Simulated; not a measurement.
Consider PbI2 in the CdI2 type structure (space group P-3m1, No. 164).

Space group P-3m1 (No. 164); a = b = 4.560 Å, c = 7.054 Å, α = β = 90.00°, γ = 120.00°

| atom | site | symmetry | x | y | z |
|---|---|---|---|---|---|
| Pb | 1a | -3m. | 0.0000 | 0.0000 | 0.0000 |
| I | 2d | 3m. | 0.3333 | 0.6667 | 0.2667 |

All numbers come from plane-wave PAW DFT at the r2SCAN+rVV10 level (unnamed code 500 eV), no spin-orbit coupling.

One change was made to it. Results:

```csv
quantity,base,after
volume per atom,42.34 Å³,42.40 Å³
gap between layers,–,3.30 Å
"gap character (in this cell's own zone, which can be folded)",–,direct at Γ
layer repeat distance,–,7.06 Å
band gap,2.58 eV,2.59 eV
```

Question: What was done to the base?
(A) two layers a cell, second shifted by (a₁−a₂)/3, start P-3m1
(B) two layers a cell, second turned by 180° and shifted by (a₁−a₂)/3, start P6_3mc
(C) two layers a cell, second turned by 180° and shifted by [0, 0], start P6_3/mmc

Answer: B, two layers a cell, second turned by 180° and shifted by (a₁−a₂)/3, start P6_3mc. For comparison, the gap between layers in the other runs: two layers a cell, second turned by 180° and shifted by [0, 0], start P6_3/mmc gives 4.14 Å; two layers a cell, second shifted by (a₁−a₂)/3, start P-3m1 gives 4.12 Å for one of its two unlike gaps, the one where iodine sits right above iodine.

With I and Pb present, leaving out spin-orbit coupling can shift gaps and masses markedly. Relaxations keep the symmetry of their start, so a distortion to a lower symmetry or another phase is not found. Labels are those of the standard path for the cell's own space group.
